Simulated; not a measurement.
Formation energy of the localised charge states of H interstitial started at a bond centre in diamond (start: bond centre of C and C, 1.55 Å; 216-site cell, Γ-point sampling) against the Fermi level, host crystal and elements as references (Δμ(H) = 0.00 eV; H taken from its element, since no compound that bounds it was computed at this level; only phases computed here count, gases as isolated molecules at 0 K). All values below come from HSE06 on PBE geometries, PAW (plane waves to 420 eV).

Charges with a result: +1, 0, −1. Others weren't obtained, and one of them could lie lower, also by skipping a charge.

Cell and caveats: 216-site cell; Γ-point k-points; host gap 5.29 eV; charged states image-corrected; not converged in cell size; flagged in the runs: zone-centre sampling.

```tsv
E_F − E_VBM (eV)	q = +1	q = 0	q = −1
0.00	3.41	4.84	8.60
0.66	4.07	4.84	7.94
1.32	4.73	4.84	7.28
1.98	5.39	4.84	6.62
2.64	6.05	4.84	5.96
3.31	6.71	4.84	5.29
3.97	7.37	4.84	4.63
4.63	8.04	4.84	3.97
5.29	8.70	4.84	3.31
```

Crossings of the lowest lines: (+1/0) at 1.43 eV; (0/−1) at 3.76 eV.
